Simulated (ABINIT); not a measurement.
# A self-consistent single point of SrAg₅ (P6/mmm, 6 atoms in the cell) with ABINIT

Level of theory: PBEsol, norm-conserving pseudopotentials (PseudoDojo nc-sr-04 PBEsol standard) (plane waves; ABINIT 10.0.3).

Input as run:

```
# SrAg5, PseudoDojo nc-sr-04 PBEsol standard
pp_dirpath "./"
pseudos "Sr.upf, Ag.upf"
acell 3*1.0 Angstrom
rprim
         5.7104501345   -0.0000000312    0.0000000000
        -2.8552250402    4.9453948991    0.0000000000
         0.0000000000    0.0000000000    4.6049000000
natom 6
ntypat 2
znucl 38 47
typat 1 2 2 2 2 2
xcart
         0.0000000000    0.0000000000    0.0000000000
         5.3955934183    3.1151472732    0.0000000000
         0.0000000341    6.2302946053    0.0000000000
         5.3955934013   -0.0000000295    4.3509999156
         2.6977967262    4.6727209392    4.3509999156
        -2.6977966751    4.6727209687    4.3509999156
ecut 1116 eV
ixc -116133
occopt 3
tsmear 0.00183747
nband 66
kptopt 1
ngkpt 5 5 5
nshiftk 1
shiftk 0 0 0
nstep 80
tolvrs 1.0e-11
prtwf 0
prtden 0
```

Output (repeated stretches shortened):

```
 Symmetries : space group P6/m m m (#191); Bravais hP (primitive hexag.)

 -outvars: echo values of preprocessed input variables --------
            acell      1.8897261329E+00  1.8897261329E+00  1.8897261329E+00 Bohr
             ecut      4.10122471E+01 Hartree
              ixc     -116133
         kptrlatt        5    0    0      0    5    0      0    0    5
          kptrlen      4.35099993E+01
            natom           6
            nband          66
            ngfft          64      64      54
             nkpt          15
            nstep          80
             nsym          24
           ntypat           2
           occopt           3
            rprim      5.7104501345E+00 -3.1200000000E-08  0.0000000000E+00
                      -2.8552250402E+00  4.9453948991E+00  0.0000000000E+00
                       0.0000000000E+00  0.0000000000E+00  4.6049000000E+00
          spgroup         191
           tolvrs      1.00000000E-11
           tsmear      1.83747000E-03 Hartree
            typat      1  2  2  2  2  2
             xred      0.0000000000E+00  0.0000000000E+00  0.0000000000E+00
                       6.6666666667E-01  3.3333333333E-01  0.0000000000E+00
                       3.3333333333E-01  6.6666666667E-01  0.0000000000E+00
                       5.0000000000E-01  0.0000000000E+00  5.0000000000E-01
                       5.0000000000E-01  5.0000000000E-01  5.0000000000E-01
                       0.0000000000E+00  5.0000000000E-01  5.0000000000E-01
            znucl       38.00000   47.00000

== DATASET  1 ==================================================================

 Real(R)+Recip(G) space primitive vectors, cartesian coordinates (Bohr,Bohr^-1):
 R(1)= 10.7911868 -0.0000001  0.0000000  G(1)=  0.0926682  0.0535020  0.0000000
 R(2)= -5.3955934  9.3454420  0.0000000  G(2)=  0.0000000  0.1070040  0.0000000
 R(3)=  0.0000000  0.0000000  8.7019999  G(3)=  0.0000000  0.0000000  0.1149161
 Unit cell volume ucvol=  8.7758285E+02 bohr^3
 Angles (23,13,12)=  9.00000000E+01  9.00000000E+01  1.20000000E+02 degrees

 getcut: wavevector=  0.0000  0.0000  0.0000  ngfft=  64  64  54
         ecut(hartree)=     41.012   => boxcut(ratio)=   2.05726

12 -116133 2 -1 1834                          pspcod,pspxc,lmax,lloc,mmax
     nproj     2     2     2

12 -116133 2 -1 1538                          pspcod,pspxc,lmax,lloc,mmax
     nproj     2     2     2

   1.58228252E+04                                ecore*ucvol(ha*bohr**3)

_setup2: Arith. and geom. avg. npw (full set) are   11010.904   11010.887

--- !BeginCycle
solver: {iscf: 7, nstep: 80, nline: 4, wfoptalg: 0, }
tolerances: {tolvrs: 1.00E-11, }
...

     iter   Etot(hartree)      deltaE(h)  residm     vres2
 ETOT  1  -807.45013821523    -8.075E+02 1.879E-01 2.347E+03
 ETOT  2  -808.28631767691    -8.362E-01 1.141E-02 2.679E+03
 ETOT  3  -808.71778093099    -4.315E-01 3.617E-03 1.330E+02
 ETOT  4  -808.72194469589    -4.164E-03 1.507E-03 6.075E+01
 ETOT  5  -808.72593745580    -3.993E-03 3.761E-04 6.594E+00
 ETOT  6  -808.72629245244    -3.550E-04 5.470E-04 1.077E+00
   [... 2 lines left out ...]
 ETOT  9  -808.72638277142    -1.949E-08 2.203E-04 1.915E-05
 ETOT 10  -808.72638277272    -1.302E-09 1.746E-04 2.189E-07
 ETOT 11  -808.72638277274    -1.660E-11 1.728E-04 2.311E-09
 ETOT 12  -808.72638277267     6.116E-11 1.587E-04 9.453E-11
 ETOT 13  -808.72638277268    -3.183E-12 1.133E-04 2.542E-12

 At SCF step   13       vres2   =  2.54E-12 < tolvrs=  1.00E-11 =>converged.

 Cartesian components of stress tensor (hartree/bohr^3)
  sigma(1 1)=  1.08319536E-04  sigma(3 2)=  0.00000000E+00
  sigma(2 2)=  1.08319536E-04  sigma(3 1)=  0.00000000E+00
  sigma(3 3)=  5.58073448E-05  sigma(2 1)= -1.25321839E-13

 ----iterations are completed or convergence reached----

 reduced coordinates (array xred) for    6 atoms
       0.000000000000      0.000000000000      0.000000000000
       0.666666666667      0.333333333333      0.000000000000
       0.333333333333      0.666666666667      0.000000000000
       0.500000000000      0.000000000000      0.500000000000
       0.500000000000      0.500000000000      0.500000000000
       0.000000000000      0.500000000000      0.500000000000
 cartesian forces (eV/Angstrom) at end:
    1     -0.00000000000000    -0.00000000000000     0.00000000000000
    2     -0.00000000000000    -0.00000000000000     0.00000000000000
    3      0.00000000000000     0.00000000000000    -0.00000000000000
    4     -0.00000000000000    -0.00000000000000     0.00000000000000
    5     -0.00000000000000    -0.00000000000000     0.00000000000000
    6     -0.00000000000000    -0.00000000000000     0.00000000000000
 frms,max,avg= 5.1895765E-27 1.5681152E-26   0.000E+00  0.000E+00  0.000E+00 e/A
 length scales=  1.889726132886  1.889726132886  1.889726132886 bohr
              =  1.000000000000  1.000000000000  1.000000000000 angstroms
 Fermi (or HOMO) energy (hartree) =   0.32365   Average Vxc (hartree)=  -0.41702
 Eigenvalues (hartree) for nkpt=  15  k points:
 kpt#   1, nband= 66, wtk=  0.00800, kpt=  0.0000  0.0000  0.0000 (reduced coord)
  -3.05953   -3.05941   -3.05800   -3.05771   -3.05771   -1.72004   -1.71915   -1.71855
  -1.71855   -1.71838   -1.71838   -1.71739   -1.71710   -1.71710   -1.71595   -1.71595
  -1.71527   -1.71421   -1.71421   -1.71383   -0.98781   -0.32772   -0.32772   -0.32715
   [... 6 lines left out ...]
      occupation numbers for kpt#   1
   2.00000    2.00000    2.00000    2.00000    2.00000    2.00000    2.00000    2.00000
   2.00000    2.00000    2.00000    2.00000    2.00000    2.00000    2.00000    2.00000
   2.00000    2.00000    2.00000    2.00000    2.00000    2.00000    2.00000    2.00000
   [... 6 lines left out ...]
 prteigrs : prtvol=0 or 1, do not print more k-points.

--- !EnergyTerms
comment             : Components of total free energy in Hartree
kinetic             :  2.73263134813658E+02
hartree             :  2.44646157578547E+02
xc                  : -1.23254465748596E+02
Ewald energy        : -4.84966634797222E+02
psp_core            :  1.80300072013481E+01
local_psp           : -7.31412721117509E+02
non_local_psp       : -5.03068480731652E+00
internal            : -8.08725206877091E+02
'-kT*entropy'       : -1.17589558676449E-03
total_energy        : -8.08726382772678E+02
total_energy_eV     : -2.20065640393366E+04
band_energy         : -7.66330472989685E+01
...

-Cartesian components of stress tensor (GPa)         [Pressure= -2.6719E+00 GPa]
- sigma(1 1)=  3.18687023E+00  sigma(3 2)=  0.00000000E+00
- sigma(2 2)=  3.18687024E+00  sigma(3 1)=  0.00000000E+00
- sigma(3 3)=  1.64190849E+00  sigma(2 1)= -3.68709519E-09

 Calculation completed.
```

The run converged in 13 iterations.

The starting cell comes from a database of computed structures (which also holds hypothetical and non-ambient phases and stackings), without a prior relaxation at this level.

Cost on one core of a shared machine: roughly 7 min.
